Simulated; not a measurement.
**YOF: response to strain**

The parent structure is YOF (space group P4/nmm, No. 129; a cell from a computed database, its experimental status unchecked).

```
CELL_PARAMETERS angstrom
      3.81086     0.00000     0.00000
      0.00000     3.81086     0.00000
      0.00000     0.00000     5.42129
ATOMIC_POSITIONS crystal
  Y  0.50000 0.00000 0.71138
  Y  0.00000 0.50000 0.28862
  O  0.00000 0.00000 0.50000
  O  0.50000 0.50000 0.50000
  F  0.50000 0.50000 0.00000
  F  0.00000 0.00000 0.00000
```

Cartesian axes are those of the cell as printed.

Strains are applied to the cell and any free atomic positions relax.

The values are results of an electronic-structure code, PBEsol, PAW, cutoff 420 eV, no spin-orbit coupling, not measurements.

Notes on the quantities. energy relative to the base: free energy F.

```tsv
case	electron mass	smallest direct gap	energy relative to the base	band gap	gap character
base	0.67 mₑ along c, 0.47 mₑ across (at Γ)	5.29 eV	0 meV/atom	5.03 eV	indirect, A–Z (53 % along) → Γ
isotropic strain +2.31 %	0.60 mₑ along c, 0.46 mₑ across (at Γ)	5.03 eV	+24 meV/atom	4.80 eV	indirect, A–Z (53 % along) → Γ
uniaxial strain ε_zz = +1.31 %	0.67 mₑ along z, 0.46 mₑ across (at Γ)	5.24 eV	+1.7 meV/atom	4.99 eV	indirect, A–Z (53 % along) → Γ
tensor shear ε_yz = +2.87 %	___	___	___	___	indirect, k = (0.222, 0.222, -1/2) in the run's primitive reciprocal basis → Γ
```

### Question
Some entries are withheld; estimate them.

### Answer

- tensor shear ε_yz = +2.87 %, electron mass: 0.67 mₑ along z, 0.47 mₑ across (at Γ)
- tensor shear ε_yz = +2.87 %, smallest direct gap: 5.30 eV
- tensor shear ε_yz = +2.87 %, energy relative to the base: +4.5 meV/atom
- tensor shear ε_yz = +2.87 %, band gap: 5.05 eV

Masses are band curvatures over ±0.01 Å⁻¹ around the edge. No phonon test of stability was made. Labels are those of the standard path for the cell's own space group.
